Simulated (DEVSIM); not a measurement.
Device: abrupt InP n-p junction, at 300 K.

```
layer (left to right)  material  thickness (μm)  Nd (cm⁻³)  Na (cm⁻³)  τn (s)  τp (s)
---------------------  --------  --------------  ---------  ---------  ------  ------
1                           InP            55.0     2.9e16          -  2.3e-9  2.3e-9
2                           InP            1.90          -     1.6e15  2.3e-9  2.3e-9
```

Left contact: ohmic. Right contact: ohmic. Voltage is applied to the left contact. Recombination: SRH at mid-gap, radiative, Auger. Mobility is μmin + (μ − μmin)/(1 + (N/Nref)^α).

Constants are typed, rounded textbook-type inputs, not results; the design itself was drawn at random and stands for no fabricated device. Values at 300 K.

| parameter | InP |
|---|---|
| gap (eV) | 1.344 |
| affinity (eV) | 4.38 |
| permittivity | 12.5 |
| Nc (cm⁻³) | 5.7e17 |
| Nv (cm⁻³) | 1.1e19 |
| μn (cm²/Vs) | 5200 |
| μp (cm²/Vs) | 170 |
| μn,min | 400 |
| μp,min | 10 |
| Nref,n | 3e17 |
| Nref,p | 4.9e17 |
| αn | 0.47 |
| αp | 0.62 |
| B (cm³/s) | 1.2e-10 |
| Cn (cm⁶/s) | 9e-31 |
| Cp (cm⁶/s) | 9e-31 |

DEVSIM, 1D drift-diffusion, Boltzmann statistics, complete ionisation; no tunnelling, impact ionisation, image-force lowering or self-heating.

The minority lifetime in layer 2 was swept, all else fixed.

```tsv
minority lifetime in layer 2 (s)	dark forward voltage at 1 A/cm² (V)	dark forward voltage at 100 A/cm² (V)
6.9e-11	0.805	1.008
2.3e-10	0.815	1.001
6.9e-10	0.821	0.996
2.3e-9	0.824	0.991
6.9e-9	0.825	0.989
2.3e-8	0.826	0.987
6.9e-8	0.826	0.987
```

From the first row to the last the dark forward voltage at 1 A/cm² goes from 0.805 to 0.826. From the first row to the last the dark forward voltage at 100 A/cm² goes from 1.008 to 0.987.
